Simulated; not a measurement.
The starting structures come from a database of crystals and need not be the phases stable at ambient conditions.

## Evanescent states of Rb2TeBr6 (I4/m, not sure to be the ambient phase, 9 atoms a cell, 35.6 Å³ an atom) along the normal of (101)

Method: r2SCAN (plane waves, PAW).

The gap is the functional's own, uncorrected, and κ follows it; spin-orbit coupling is left out. Mid-gap values are interpolated between the computed energies.

Energies count from the valence-band top; κ is the least over a 6×6 mesh across the current.

```tsv
E (eV)	κ (1/Å)	where
0.06	0.151	off Γ
0.18	0.214	off Γ
0.30	0.243	Γ
0.42	0.258	Γ
0.54	(withheld)	Γ
0.66	(withheld)	off Γ
0.78	(withheld)	off Γ
0.90	(withheld)	off Γ
1.02	(withheld)	off Γ
1.14	(withheld)	off Γ
1.26	(withheld)	off Γ
1.38	(withheld)	off Γ
1.50	(withheld)	off Γ
1.62	(withheld)	off Γ
1.74	0.194	off Γ
1.86	0.172	off Γ
1.98	0.142	off Γ
2.10	0.099	off Γ
```

**Question.** Some entries are withheld; supply them.

**Answer.** 
- 0.54, κ (1/Å): 0.269
- 0.66, κ (1/Å): 0.274
- 0.78, κ (1/Å): 0.272
- 0.90, κ (1/Å): 0.268
- 1.02, κ (1/Å): 0.263
- 1.14, κ (1/Å): 0.257
- 1.26, κ (1/Å): 0.249
- 1.38, κ (1/Å): 0.239
- 1.50, κ (1/Å): 0.227
- 1.62, κ (1/Å): 0.212
